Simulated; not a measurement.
We consider PbI₂ (R-3m, No. 166, 6 atoms in the cell; start mp-569595), described by r²SCAN+rVV10 (PAW).

Settings: plane-wave cutoff 560 eV, 8×8×8 k mesh, Fermi–Dirac smearing 0.01 eV, scalar-relativistic PAW data made under PBE.

Cell (relaxed at this level):

```
PbI2
1.0
    2.28005     1.31639    14.15323
   -2.28005     1.31639    14.15323
    0.00000    -2.63277    14.15323
Pb I
2 4
Direct
  0.58310   0.58310   0.58310
  0.41690   0.41690   0.41690
  0.12788   0.12788   0.12788
  0.87212   0.87212   0.87212
  0.29407   0.29407   0.29407
  0.70593   0.70593   0.70593
```

Problem. Give the computed band gap.

Solution. 
- band gap = 2.60 eV

Spin–orbit coupling is not included; with these elements it can move the gap by several tenths of an eV or more.

Static lattice: no zero-point or thermal effects.

A start named mp-… is a Materials Project structure, which need not be a measured phase.
